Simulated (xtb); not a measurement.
xtb 6.7.1, GFN2-xTB: W(NMe)(NtBu)(OH)(Me) (C[N]=[W]([CH3])([OH])=[N]C(C)(C)C), 26 atoms. The geometry is a generated start, not checked to be a minimum at this level.

```json
{
 "method": "GFN2-xTB",
 "--acc": "1 (default)",
 "--etemp (K)": "300 (default)",
 "detailed input (--input)": "none: ANC optimiser, Lindh (1995) Hessian, microcycle=20, maxdispl=1.0, hlow=0.01 (default)",
 "basis_functions": "62",
 "valence_electrons": "62"
}
```

```xyz
26

W     -1.3404     0.6903     0.8251
N     -2.2058    -0.4319    -0.2563
C     -2.7871    -1.2711    -1.2430
H     -2.0198    -1.7679    -1.8568
H     -3.3944    -2.0530    -0.7687
H     -3.4468    -0.7018    -1.9134
N      0.4161     0.7150     0.4693
C      1.4788     0.3081    -0.3771
C      1.2420     0.9668    -1.7520
C      2.8511     0.7263     0.1778
C      1.4188    -1.2261    -0.5256
H      1.9458     0.5945    -2.4923
H      0.2184     0.7445    -2.0651
H      1.3552     2.0459    -1.6671
H      3.6456     0.4144    -0.4962
H      2.8920     1.8064     0.2984
H      3.0089     0.2650     1.1497
H      2.1302    -1.5788    -1.2685
H      1.6388    -1.6921     0.4329
H      0.4012    -1.4988    -0.8143
O     -2.0508     2.4050     1.1966
H     -2.2647     3.3409     1.1872
C     -1.2813    -0.5436     2.6701
H     -1.0812    -1.6154     2.5287
H     -2.2540    -0.4715     3.1889
H     -0.5166    -0.1712     3.3716
```

Charge 0 and multiplicity 1 are set for this test and not shown to be the ground state.

The structure is relaxed from this start with --opt LEVEL for the levels crude, sloppy, loose, lax, normal, tight, vtight, extreme, once each. Up to the end of the extreme run atoms move by at most 0.35 Å along an axis.

Question: Choose the cheapest level whose final energy lies within 1 meV of that of extreme.

Answer: normal: 20 cycles against 44, ending 0.54 meV above.

```
level    cycles  energy above the extreme run (meV)  gradient norm (eV/Å)
-------  ------  ----------------------------------  --------------------
crude         1                                  12                 0.086
sloppy        1                                  12                 0.086
loose         1                                  12                 0.086
lax           1                                  12                 0.086
normal       20                                0.54                 0.019
tight        29                               0.081                 0.015
vtight       34                               0.023                0.0043
extreme      44                                   —                0.0012
```
